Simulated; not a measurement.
ZnO (P6_3mc), PBE with spin-orbit coupling, rigid bands: Condition of this run: uniaxial stress along c of -8.8 GPa (compression positive) (the target of the relaxation). band gap 0.64 eV, N_c = 1.37e18 cm⁻³ and N_v = 1.03e20 cm⁻³ at 300 K, conductivity masses along z (a = (3.17, 0.00, 0.00) Å; b = (-1.59, 2.75, 0.00) Å; c = (0.00, 0.00, 5.49) Å) of 0.144 mₑ (electrons) and 2.73 mₑ (holes). Take k_BT = 0.02585 eV.

Task: What thermal injection velocity √(2k_BT/πm) limits a ballistic channel along the direction named?

Result: 1.42e7 cm/s for electrons and 3.26e6 cm/s for holes, a ratio of √(m_h/m_e) = 4.35, for dilute carriers.

Task: Find the intrinsic carrier density and the intrinsic Fermi level.

Result: n_i = √(N_c N_v) exp(−E_g/2k_BT) = 1.19e19 × exp(−12.38) = 5.0e13 cm⁻³. The level lies (k_BT/2) ln(N_v/N_c) = 56 meV from mid-gap (positive towards the conduction band). Each 0.1 eV added to the gap lowers n_i by a factor of 6.9.

Task: What built-in voltage has an abrupt junction with N_A = 1e17 and N_D = 1e17 cm⁻³, all dopants ionised?

Result: V_bi = E_g/e − (k_BT/e) ln(N_c N_v/(N_A N_D)) = 0.64 − 0.02585 × 9.55 = 0.39 V. It follows the computed gap one for one.

PBE puts ZnO's gap far too low, so the real intrinsic density is lower by many orders of magnitude and the real built-in voltage much higher. Rigid, parabolic bands with the computed gap; masses take one relaxation time for all states. Geometry: cell and atoms relaxed with PBEsol.
